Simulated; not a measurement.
# In3GaSbAs3 (model structure, Pmm2, No. 25, 8 atoms in the cell)

All values below come from LDA (PAW).

Settings: plane-wave cutoff 520 eV, 14×14×6 k mesh (along the axes of the cell as run), Fermi–Dirac smearing 0.05 eV, scalar-relativistic PAW data made under PBE.

Cell (relaxed with PBEsol):

```cif
data_As3GaIn3Sb
_chemical_formula_sum 'In3 As3 Ga1 Sb1'
_space_group_name_H-M_alt 'Pmm2'
_space_group_IT_number 25
_space_group_name_Hall 'P 2 -2'
_cell_length_a 4.29335
_cell_length_b 4.31155
_cell_length_c 12.22014
_cell_angle_alpha 90.000
_cell_angle_beta 90.000
_cell_angle_gamma 90.000
loop_
_space_group_symop_operation_xyz
  'x, y, z'
  '-x, -y, z'
  '-x, y, z'
  'x, -y, z'
loop_
_atom_site_label
_atom_site_type_symbol
_atom_site_symmetry_multiplicity
_atom_site_Wyckoff_symbol
_atom_site_fract_x
_atom_site_fract_y
_atom_site_fract_z
_atom_site_occupancy
In1 In 1 a 0.00000 0.00000 0.99567 1
As1 As 1 b 0.00000 0.50000 0.87152 1
In2 In 1 d 0.50000 0.50000 0.74619 1
As2 As 1 c 0.50000 0.00000 0.62211 1
In3 In 1 a 0.00000 0.00000 0.49709 1
As3 As 1 b 0.00000 0.50000 0.37188 1
Ga1 Ga 1 d 0.50000 0.50000 0.26343 1
Sb1 Sb 1 c 0.50000 0.00000 0.13955 1
```

```
Property                                                                                 Result
-------------------------------------------  --------------------------------------------------
band gap                                     0.01 eV (under three smearing widths, so not firm)
smallest direct gap on the k points sampled  0.14 eV (under three smearing widths, so not firm)
```

Note: the relaxation could raise the start's symmetry but not lower it, so the cell can be a saddle point; cell and atoms aren't relaxed at this level (largest force component 0.02 eV/Å, pressure -1.7 GPa).

Both gaps are read on the k mesh above. The highest filled level lies at the mesh point next to Γ and the lowest empty one at Γ, so the bands may overlap between mesh points and the cell may be a semimetal at this level.

Spin–orbit coupling is not included; it can close the smallest gap of 0.01 eV.

Static lattice: no zero-point or thermal effects.

A model structure was made by putting elements into a prototype or built by hand; it is no filed structure, need not be a known phase, and can be a saddle point held by its symmetry.

The program is a quantum-chemistry and plane-wave code.
